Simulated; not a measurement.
# Response to strain in AlCr2C

Start from AlCr₂C (space group P6_3/mmc, No. 194; non-magnetic).

```
CELL_PARAMETERS angstrom
      2.84033     0.00000     0.00000
     -1.42017     2.45980     0.00000
      0.00000     0.00000    12.70477
ATOMIC_POSITIONS crystal
  Al 0.33333 0.66667 0.75000
  Al 0.66667 0.33333 0.25000
  Cr 0.33333 0.66667 0.08428
  Cr 0.66667 0.33333 0.58428
  Cr 0.66667 0.33333 0.91572
  Cr 0.33333 0.66667 0.41572
  C  0.00000 0.00000 0.00000
  C  0.00000 0.00000 0.50000
```

Cartesian axes are those of the cell as printed.

Strains are applied to the cell and any free atomic positions relax.

Calculations: PBE (PAW; 420 eV plane waves; without spin-orbit coupling).

Candidates:
(a) strain tensor (xx, yy, zz, yz, xz, xy) = (−0.14, −1.91, +0.71, −2.00, −0.04, −0.43) %
(b) strain tensor (xx, yy, zz, yz, xz, xy) = (−1.13, −0.06, −0.34, −0.08, −1.43, −1.06) %
(c) tensor shear ε_yz = +1.53 %
(d) uniaxial strain ε_zz = −2.04 %

Notes on the quantities. energy relative to the base: free energy F.

### Question
Order them by energy relative to the base, lowest first.

### Answer
(c) tensor shear ε_yz = +1.53 % (+4.5 meV/atom), (d) uniaxial strain ε_zz = −2.04 % (+5.4 meV/atom), (b) strain tensor (xx, yy, zz, yz, xz, xy) = (−1.13, −0.06, −0.34, −0.08, −1.43, −1.06) % (+8.6 meV/atom), (a) strain tensor (xx, yy, zz, yz, xz, xy) = (−0.14, −1.91, +0.71, −2.00, −0.04, −0.43) % (+13 meV/atom)

Without a gap, meshes like the base's 19×19×4 leave anisotropic stresses uncertain by several tenths of a GPa, and small strain energies with them. Stability against distortions was not tested. Seeded moments were not kept for the base. All final runs are without spin polarisation.
